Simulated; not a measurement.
LiAlO2 (R-3m, No. 166, 4 atoms in the cell; start mp-8001; another space group than a measured phase of this formula) was calculated with r²SCAN (PAW).

Settings: plane-wave cutoff 500 eV, 16×16×16 k mesh, Fermi–Dirac smearing 0.05 eV, scalar-relativistic PAW data made under PBE.

Cell (relaxed at this level):

```yaml
crystal:
  lattice:
    - [1.39836, 0.80735, 4.72055]
    - [-1.39836, 0.80735, 4.72055]
    - [0.00000, -1.61469, 4.72055]
  atoms:
    - { symbol: Li, position: [0.00000, 0.00000, 0.00000] }
    - { symbol: Al, position: [0.50000, 0.50000, 0.50000] }
    - { symbol: O, position: [0.23845, 0.23845, 0.23845] }
    - { symbol: O, position: [0.76155, 0.76155, 0.76155] }
```

**Question.** Estimate the band gap that the calculation returns.

**Answer.** 
- band gap: 7.48 eV (on the SCF k mesh)

Note: the relaxation could not lower the start's symmetry, so the cell can be a saddle point above a distorted one.

Computed values are for the static lattice.

A start named mp-… is a Materials Project structure, which need not be a measured phase.
